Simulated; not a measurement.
Take PbI$_{2}$ in the CdI2 type structure (space group P-3m1, No. 164) as the base.

PbI2 is modelled in the trigonal space group P-3m1 (No. 164), the CdI2 type structure, Pearson symbol hP3. Lattice parameters: a = b = 4.5593 Å, c = 6.9727 Å, α = β = 90.00°, γ = 120.00°. Pb on 1a sees 6 I at 3.240 Å (octahedral). I on 2d has 3 Pb at 3.240 Å (trigonal pyramidal). (Neighbours: up to the widest gap in distance over summed covalent radii, below 1.35, at either atom; cation-cation and far metal-metal contacts left out.)

Levels (PAW, earlier PAW set): PBE-D3(BJ) (420 eV, scalar-relativistic without spin-orbit coupling); HSE06 (420 eV, spin-orbit coupling left out).

The geometry is relaxed with PBE-D3(BJ).

| Property | Value |
|---|---|
| PBE-D3(BJ) lowest conduction level above the VBM at special points | A 2.19 eV; Γ 2.48 eV; M 2.77 eV |

Problem. How does going to HSE06 change the lowest conduction level above the VBM at special points?

Solution. The lowest conduction level above the VBM at special points changes from A 2.19 eV; Γ 2.48 eV; M 2.77 eV to A 2.89 eV; Γ 3.16 eV; M 3.48 eV.

Single points use the geometry relaxed with PBE-D3(BJ). HSE06 was sampled on its mesh, a few special points and the semilocal edge points, so its gap is an upper bound. With I and Pb present, leaving out spin-orbit coupling can change the band edges. Stability against distortions was not tested.
